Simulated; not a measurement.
Start of a relaxation of (Zr,Sn)O2 alloy cell Sn3ZrO8 (polar orthorhombic (Pca2_1) start), prepared with a machine-learned potential:

```xyz
24
Lattice="5.8170 0.0000 -0.0445 0.0000 9.7561 0.0000 -0.0376 0.0000 5.3138" Properties=species:S:1:pos:R:3 pbc="T T T"
Zr     3.3119     3.6513     1.5580
Sn     3.3797     8.5137     1.5042
Sn     5.3193     3.6947     4.2068
Sn     5.2795     8.5196     4.1665
Sn     2.4108     1.1833     4.2290
Sn     2.3710     6.1146     4.1888
Zr     0.4033     1.2268     1.5803
Sn     0.4712     6.1204     1.5264
O      4.9882     4.7820     0.6211
O      4.9752     9.6123     0.6049
O      3.7013     4.7807     3.3068
O      3.7223     9.6362     3.2601
O      0.7927     0.0974     3.3291
O      0.8138     4.9980     3.2824
O      2.0797     0.0960     0.6434
O      2.0666     5.0218     0.6271
O      2.1011     2.2771     2.4927
O      2.0449     7.2222     2.4389
O      0.8919     2.3716    -0.1576
O      0.8333     7.2296    -0.2109
O      3.8004     2.5065    -0.1799
O      3.7418     7.4045    -0.2332
O      5.0096     2.6010     2.4704
O      4.9535     7.4120     2.4166
```

Level of theory: PBE (plane waves to 420 eV, PAW). Spin–orbit coupling is left out. Its k-point mesh 4×2×4, Fermi–Dirac width 0.01 eV.

Held fixed: nothing of the cell; free forces relaxed under 0.03 eV/Å.

What does it relax into, and how much energy is released?

The energy falls by 0.052 eV, and the end has space group Pc, which the start had and the run cannot lower.

```xyz
24
Lattice="5.8013 0.0000 -0.0076 0.0000 9.7350 0.0000 -0.0040 0.0000 5.2910" Properties=species:S:1:pos:R:3 pbc="T T T"
Zr     3.2825     3.6495     1.5782
Sn     3.3620     8.5049     1.5255
Sn     5.3386     3.6786     4.2244
Sn     5.3126     8.4999     4.1715
Sn     2.4379     1.1890     4.2282
Sn     2.4119     6.1026     4.1753
Zr     0.3819     1.2180     1.5820
Sn     0.4613     6.0976     1.5293
O      4.9791     4.7571     0.6594
O      4.9814     9.5837     0.6299
O      3.7264     4.7698     3.3071
O      3.7619     9.6473     3.2506
O      0.8257     0.0977     3.3109
O      0.8613     4.9553     3.2544
O      2.0785     0.1104     0.6632
O      2.0808     5.0188     0.6338
O      2.1095     2.2696     2.4958
O      2.0395     7.2181     2.4474
O      0.8750     2.3523    -0.1380
O      0.8222     7.2035    -0.2054
O      3.7756     2.5152    -0.1418
O      3.7228     7.3990    -0.2093
O      5.0101     2.5979     2.4920
O      4.9401     7.3844     2.4436
```
